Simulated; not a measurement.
Surface energy of the (21-30) surface of hcp Cd in its 1x1 cell, outermost plane spacing 0.33 Å in the ideal cut, worked from total energies, which count from the potentials' own zero.

Computed with PBEsol, at the PBE geometry (plane waves to 420 eV, PAW).

Set-up: 22 atoms, 10.3 Å thick at the start (thin: gaps and levels are the slab's own); mesh 7x5x1; 0.1 eV smearing; dipole correction on; single point; on the structure that PBE left under its start's symmetry; no spin, no spin-orbit, no U.

| quantity | value |
|---|---|
| slab, Cd22 | -180044.7947 eV |
| bulk cell, Cd2, on the slab's in-plane mesh | -16368.0769 eV |
| area of one face | 45.872 Å² |

**Question.** What surface energy follows, as the mean over the slab's two faces?

**Answer.** the slab holds N = 11 bulk cells, so E(slab) − N·E(bulk) = 4.051 eV. Divided by 2A = 91.74 Å² this is 44.2 meV/Å², and with 1 eV/Å² = 16.02 J/m², γ = 0.71 J/m².
